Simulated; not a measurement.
Take Mg$_{2}$Sn (space group Fm-3m, No. 225; a = 6.747 Å; relaxed with 0.1 eV smearing) as the base. Axes: x, y, z lie along the cube axes.

The values are results of PBEsol (PAW; 420 eV plane waves; without spin-orbit coupling), not measurements.

Before the change:

The band gap is zero. The shortest interatomic distance comes out as 5.521 bohr.

Perturbation: uniaxial strain ε_zz = −2.50 %, all other strain components held at zero, atoms relaxed at fixed cell.

Problem. Estimate the effect on the energy relative to the base.

Solution. The energy grows by 3.9 meV/atom.

Problem. Predict the new stress.

Solution. The stress (xx, yy, zz, yz, xz, xy; compression positive) comes out as (0.8, 0.8, 2.0, 0.0, 0.0, 0.0) GPa.

Problem. Estimate the effect on the band gap.

Solution. The band gap is still zero.

Problem. How does this affect the shortest interatomic distance?

Solution. The shortest interatomic distance falls by 0.046 bohr to 5.475 bohr.

Whether these cells are dynamically stable was not tested.
